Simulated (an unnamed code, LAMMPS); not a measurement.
# Random Si-Ge alloy, 4x4x4 cubic cells, lattice parameter by Vegard's rule

Cell 21.92 × 21.92 × 21.92 Å, Si495Ge17, 512 atoms. Prepared with Tersoff's 1989 multicomponent potential (SiCGe.tersoff) (LAMMPS): minimisation. 

That structure was relaxed on with the unnamed code with PBE, support functions at accuracy medium on the grid of 370 eV. Basis: localised support functions (accuracy medium) on a full density matrix. k-points: zone centre alone; occupations: Fermi-Dirac, 0.020 eV; spin polarisation not allowed. No spin-orbit coupling.

Question: What does DFT change in the classical structure?

Answer: The energy falls by 0.1 meV an atom over 2 steps; atoms move by 0.004 Å root mean square, 0.01 Å at most. The cell was held fixed, and forces of about 0.02 eV/Å remain on some atoms, so this is the start of the relaxation and not the DFT minimum.
| quantity | classical minimum | after DFT steps |
|---|---|---|
| 4-fold atoms (%) | 100.0 | 100.0 |
| spread of bond angles (°) | 0.4 | 0.4 |
| energy over the crystal(s), each by its own level (eV/atom) | 0.001 | 0.002 |
